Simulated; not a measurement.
Consider this model of amorphous W30N20.

```xyz
50
Lattice="8.2545 0.0001 -0.4505 0.0001 8.7769 -0.0421 -0.4505 -0.0421 8.7002" Properties=species:S:1:pos:R:3 pbc="T T T"
W      2.2949     8.4605     5.9955
W      7.6462     5.1161     2.6556
W      1.9833     0.5163    -0.0675
W      7.3140     5.0224     5.5833
W      4.9209     0.3747     0.2412
W      1.7846     5.4510     4.8729
W      2.8268     7.6489     2.3143
W      5.9225     3.0659     4.2140
W      7.8564     4.8961    -0.2571
W      3.8367     4.6170     3.3507
W      6.4411     2.7304     1.5603
W      7.5216     0.7040     5.7236
W      6.3940     0.3476     2.8072
W      5.6690     2.9959     6.7681
W      0.1347     7.2062     1.5808
W      3.1647     6.8249     8.3689
W      1.4723     2.7047     1.8941
W      0.3359     2.5454     4.3931
W      5.4573     6.9729     4.1029
W      4.3038     5.4467     6.1914
W      7.7107     0.8950    -0.0961
W      4.0203     1.8599     2.6199
W      4.8167     0.7445     5.2737
W      0.0999     7.5208     4.5036
W      5.9060     7.2664     7.3832
W      0.3818     2.8534     7.4463
W      0.4018     7.0686     7.3937
W      3.0599     2.6913     5.7354
W      5.4226     6.4373     1.4012
W      3.6358     4.0819     0.6556
N      0.9403     0.6216     4.8443
N      8.0200     1.5256     1.9444
N      2.1825     1.6230     7.1497
N      4.6150     2.3373     0.6672
N      4.1853     8.6800     3.5100
N      4.4230     7.5428     5.8195
N      5.9528     5.0260     3.8343
N      7.0410     7.1432     5.5647
N      6.2612     4.6863     1.0700
N      1.6540     4.0793     0.3474
N      1.8350     7.1890     0.5331
N      2.3097     6.3111     6.5786
N      6.5609     8.0816     0.7520
N      2.3489     0.8255     1.9145
N      1.2578     6.3046     3.0808
N      0.9444     3.9161     5.8109
N      5.6997     0.7145     7.2152
N      3.8632     3.8085     7.2735
N      2.5001     2.9416     3.6629
N      7.4341     2.8824    -0.4101
```

Calculation: PBE, scalar-relativistic without spin-orbit coupling (plane waves to 420 eV, PAW). The usual formal charges leave 120 electrons over, and the cell is metallic: bands overlap at the Fermi energy.

Preparation: random packing, a CHGNet melt and quench, and a DFT relaxation. N atoms were pushed apart under 1.9 Å during the dynamics, to hinder bonds among them. The hot cell started wider than the set density and was brought back towards it in steps. It is the lowest in DFT energy of 2 quenches. It is a model cell: composition and starting density were chosen by hand, and all elements were melted together. No dispersion term was used. Its density started from a set value of 17.31 and ended at 15.31 g/cm³. The simulated quench (nominally 300 K/ps over its main leg) is rapid and tends to freeze in more defects than a deposited or slowly cooled glass has. A cell of this size samples the disorder only roughly. Volume and shape were free in the relaxation. Stress components on the final sampling reach 0.5 GPa. On a 2×2×2 Γ-centred mesh force components of up to 0.48 eV/Å stay, since the relaxation ran on one k-point at (1/4, 1/4, 1/4).

Cut-offs for bonds: W-W 3.04 Å, W-N 2.54 Å, N-N 1.70 Å. Two cations that share two anions don't count as bonded, nor two that share one unless they lie closer than W-W 2.95 Å.

Question: Give the coordination numbers, mean bond lengths and angles.

Answer: 
The mean coordination of W by anions is 3.20 (1 with 1, 3 with 2, 15 with 3, 11 with 4); there are 68 W-W close contacts besides, each pair counted once, and the mean coordination of N is 4.80 (7 with 4, 10 with 5, 3 with 6). The mean W-W close contact comes out as 2.824 Å (spread 0.109 Å, 68 counted). The mean W-N bond comes out as 2.126 Å (spread 0.102 Å, 96 counted). The bond angle at W comes out as mean 98.4°, spread 32.5°. The bond angle at N is mean 106.0°, spread 29.0°.
